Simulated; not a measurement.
**TiGe (model structure, started from the WC type, P-6m2, No. 187, 2 atoms in the cell): enthalpy of formation by level of theory**

No measured value is used here.

```tsv
level (code)	value (eV/atom)
PBE	-0.433
PBEsol	-0.511
PBE-D3(BJ)	-0.509
r²SCAN	-0.353
HSE06	-0.333
PBE0	-0.330
```

HSE06, PBE0: exact exchange on metals is sensitive to the k mesh and can open a false gap. Values are at the level's own equilibrium cell; HSE06 at the r²SCAN cell; PBE0 at the r²SCAN cell. The relaxations ended in two different cell shapes: a = 2.97 Å, c = 4.27 Å under PBE (PBEsol and PBE-D3(BJ) are similar), but a = 3.94 Å, c = 2.79 Å under r²SCAN. The first three rows and the last three are therefore for different structures, and the step between them isn't an effect of the functional alone. The program's density-functional and Hartree–Fock values are scalar-relativistic unless marked +SOC, with PAW data made under PBE.

A model structure was made by putting elements into a prototype or built by hand; it is no filed structure, need not be a known phase, and can be a saddle point held by its symmetry.

The program is an electronic-structure code.
